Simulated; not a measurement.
**PbTiO3, response to strain**

The parent structure is PbTiO3 (space group P4mm, No. 99; a = 3.860 Å, c = 4.260 Å). Axes: x, y, z lie along a, b, c of the conventional cell.

Strains are applied to the cell and any free atomic positions relax; under biaxial strain the out-of-plane vector relaxes too; under stress the whole cell relaxes.

Computed with an electronic-structure code, PBEsol, PAW, cutoff 420 eV, without spin-orbit coupling.

| variant | band gap | shortest interatomic distance | gap character |
|---|---|---|---|
| base | 1.70 eV | 176.2 pm | indirect, X → Z |
| biaxial strain −3.46 %, plane normal [001], relaxed out of plane | … | 175.0 pm | indirect, X → Z |
| biaxial strain −0.18 %, plane normal [001], relaxed out of plane | 1.70 eV | 176.0 pm | indirect, X → Z |
| biaxial strain +4.00 %, plane normal [001], relaxed out of plane | 1.68 eV | 178.1 pm | indirect, X → Γ |
| isotropic strain +0.15 % | 1.70 eV | 176.0 pm | indirect, X → Z |
| uniaxial strain ε_yy = +3.84 % | … | 174.8 pm | indirect, X → Z |
| uniaxial strain ε_zz = +0.55 % | 1.71 eV | 175.9 pm | indirect, X → Z |
| uniaxial stress, 5 GPa compression along x | … | 174.7 pm | indirect, Y → Z |

**Question.** What belongs in the blanks?

**Answer.** 
- biaxial strain −3.46 %, plane normal [001], relaxed out of plane, band gap: 1.77 eV
- uniaxial strain ε_yy = +3.84 %, band gap: 1.72 eV
- uniaxial stress, 5 GPa compression along x, band gap: 1.78 eV

With Pb present, leaving out spin-orbit coupling can change the band edges. Stability under load was not tested beyond the relaxation. The final runs are not spin-polarised. k-point labels follow each cell's own Brillouin zone.
